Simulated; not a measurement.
A structure of zinc blende HgS, (111) cell, strained to ZnTe (HgS held in this type, which need not be the stable form; held in plane at the lattice of ZnTe) off equilibrium:

```xyz
6
Lattice="4.3699 0.0000 0.0000 -2.1850 3.7845 0.0000 0.0000 0.0000 10.2035" Properties=species:S:1:pos:R:3 pbc="T T T"
Hg     0.0000     0.0000     0.0000
S      0.0000     0.0000     2.5509
Hg     0.0000     2.5230     3.4012
S      0.0000     2.5230     5.9520
Hg     2.1850     1.2615     6.8023
S      2.1850     1.2615     9.3532
```

These are PBE (plane waves to 420 eV, PAW) values and carry that method's errors. Scalar-relativistic, without spin–orbit coupling. Its k-point mesh 9×9×3, Fermi–Dirac width 0.01 eV.

Q: What forces act on the atoms (eV/Å, in the order given), and what is the pressure?

A: 
| atom | Fx | Fy | Fz |
|---|---|---|---|
| Hg1 | 0.000 | 0.000 | -0.159 |
| S2 | 0.000 | 0.000 | 0.159 |
| Hg3 | 0.000 | 0.000 | -0.159 |
| S4 | 0.000 | 0.000 | 0.159 |
| Hg5 | 0.000 | 0.000 | -0.159 |
| S6 | 0.000 | 0.000 | 0.159 |

Pressure: -1.83 GPa.
